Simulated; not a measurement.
DFT, PBE, plane waves, the program's default PAW files: fluorite CoSi2, atoms displaced (Co4Si8), 12 atoms. Basis and mesh were picked for this test and aren't claimed converged.

* **cell**: 5.37, 5.37, 5.37 Å; 90, 90, 90°
* **distance to the nearest atom**: 2.17 to 2.30 Å
* **task**: single point
* **k mesh**: 6×6×6
* **hamiltonian.xc**: pbe
* **kind of files**: paw
* **scf.occupations.method**: fermi_dirac
* **scf.occupations.width**: 0.1 eV
* **scf.mixing.algorithm**: broyden
* **scf.mixing.beta**: 1
* **output.forces**: true
* **memory maximum (--max-ram)**: 200GiB
* **accuracy**: medium (default)
* **basis.precision**: auto (default)
* **basis.xc_grid**: 2 (default)
* **scf.eigensolver.kind**: auto (default)
* **scf.mixing.preconditioner**: auto (default)
* **scf.convergence.dr2_threshold**: 1.54422e-07 (default)
* **scf.lower_state_search**: light (default)
* **k-points after symmetry**: 112
* **bands at the start**: 62
* **electrons**: 100
* **plane waves at Γ**: 2969
* **cutoff (eV)**: 420
* **FFT grid**: 36×36×36
* **symmetry operations**: 1

It runs on a single node (Arm Neoverse V2, 96 cores on 1 socket, no SMT, 1 L3 cache group).

Run on 32 threads, it takes 4.7 s from launch to exit:

```bash
OMP_NUM_THREADS=32 DFT_TIMINGS=1 dft run --backend cpu --threads 32 --max-ram 200GiB --events-out run.ndjson --runs-dir run.runs --progress --plain run.yaml
```

From its output:

```
precision: basis.precision auto
Crystal: 12 atoms, lattice volume = 154.422 Å³
Basis set: ecut = 420 eV, 2969 PW (Γ), exchange–correlation on 72×72×72 points (8 copies of the dense FFT grid, shifted against one another)
Bands: 62, of which v1, the nominal top of the filled ones, is band 50 counted from 1 (49 counted from 0)
Symmetry: 1 space group operations
k-points: 112 of 216 (time reversal used)
Initial density: superposition of atomic densities (neutral atoms: chi_scale 0, normalization atom), corrected by the library's trained network
Initial wavefunctions: pseudopotential atomic-orbital guess
Eigensolver: davidson (32 slots)
Real-arithmetic eigensolve: used at k-points that are their own negatives
Memory: 3.47 GiB modelled of 181.82 GiB budget (scf loop, 2 %)
Memory: 1.63 GiB modelled of 181.82 GiB budget (cold-start seed, 1 %)
Memory: 2.07 GiB modelled of 181.82 GiB budget (energy derivatives, 1 %)
all-band conjugate gradients solve this SCF's bands
preconditioner: auto → Kerker
...
── phase timings ───────────────────────
phase                  total
diag                  3.713s
density               0.453s
complement_search     0.132s
forces                0.078s
potential             0.050s
mixing                0.013s
fermi                 0.007s
energy                0.002s
xc_out                0.001s
energy_assemble       0.001s
paw_out               0.001s
hubbard               0.000s
efg                   0.000s
work_function         0.000s
charged_cell          0.000s
Σ                     4.452s
```

Wall times, medians of two to five repeats, each run alone on the node (launch to exit). Processes are pinned to neighbouring cores unless said otherwise. Build: release build for Arm (Neoverse V2), one process with threads. Other compilers and libraries give other times. Scratch files lie in a memory file system.

Problem. Read the timing block: which change would cut the largest part, on the same cores and with the result kept within 1.0 meV/atom in energy, 10 meV/Å in forces (largest component)?

Solution. The largest part is band solves (diag), 79 % of the time from launch to exit. The iterations made 157471 applications of H to a band, on 112 k-points in 32 slots. One change that relieves it (others may too): going from scf.mixing.algorithm = broyden, scf.mixing.beta = 1, scf.mixing.ndim = not set to scf.mixing.algorithm = auto (default), scf.mixing.beta = not set, scf.mixing.ndim = 16, one of the fastest among the values tried that keep the result: 4.7 s to 3.5 s (1.3× as fast). The largest move is in band solves (diag): 3.7 s to 2.7 s. The band solves carry the change: the iterations make 157471 against 114289 applications of H to a band, at 0.024 against 0.024 ms of diag time each. What the program resolved moves too: family of the mixer from Broyden to MSR1. SCF iterations go from 13 to 9; applications of H to a band go from 158868 to 115686. These two results differ by: energy under 0.001 meV/atom, forces (largest component) 0.026 meV/Å. Others tried: scf.mixing.ndim = 4, scf.mixing.algorithm = auto (default), scf.mixing.beta = not set (3.5 s); scf.mixing.ndim = not set, scf.mixing.algorithm = auto (default), scf.mixing.beta = not set (3.5 s); scf.mixing.ndim = not set, scf.mixing.preconditioner = ldos, scf.mixing.algorithm = auto (default), scf.mixing.beta = not set (3.7 s); scf.mixing.ndim = not set, scf.mixing.preconditioner = local_kerker, scf.mixing.algorithm = auto (default), scf.mixing.beta = not set (4.0 s); scf.mixing.ndim = not set, scf.mixing.preconditioner = kerker, scf.mixing.algorithm = broyden, scf.mixing.q_tf = 0.5 1/Å, scf.mixing.beta = not set (4.2 s); scf.mixing.ndim = not set, scf.mixing.preconditioner = none, scf.mixing.algorithm = broyden, scf.mixing.beta = not set (4.2 s); scf.mixing.ndim = not set, scf.mixing.preconditioner = kerker, scf.mixing.algorithm = broyden, scf.mixing.q_tf = 1.5 1/Å, scf.mixing.beta = not set (4.3 s); scf.mixing.ndim = not set, scf.mixing.preconditioner = none, scf.mixing.algorithm = auto (default), scf.mixing.beta = not set (4.4 s); scf.mixing.ndim = not set, scf.mixing.algorithm = broyden, scf.mixing.beta = 0.7 (4.6 s); scf.mixing.ndim = not set, scf.mixing.algorithm = anderson, scf.mixing.beta = not set (4.6 s); scf.mixing.ndim = not set, scf.mixing.preconditioner = kerker, scf.mixing.algorithm = auto (default), scf.mixing.beta = not set (4.6 s); scf.mixing.ndim = not set, scf.mixing.algorithm = broyden, scf.mixing.beta = 0.3 (4.6 s); scf.mixing.ndim = not set, scf.mixing.algorithm = msr1, scf.mixing.beta = not set (4.7 s); scf.mixing.ndim = not set, scf.mixing.preconditioner = kerker_dos, scf.mixing.algorithm = auto (default), scf.mixing.beta = not set (4.8 s); scf.mixing.ndim = not set, scf.mixing.preconditioner = kerker, scf.mixing.algorithm = broyden, scf.mixing.beta = not set (4.9 s); scf.mixing.ndim = not set, scf.mixing.algorithm = broyden, scf.mixing.beta = not set (4.9 s); scf.mixing.ndim = 16, scf.mixing.algorithm = anderson, scf.mixing.beta = not set (4.9 s); scf.mixing.ndim = not set, scf.mixing.algorithm = broyden, scf.mixing.beta = 0.1 (5.7 s); scf.mixing.ndim = 4, scf.mixing.algorithm = anderson, scf.mixing.beta = not set (7.4 s). 1 further setting of this study gave no repeated timing (cut by our limit, run once, or disturbed).

Keys are those of the program.
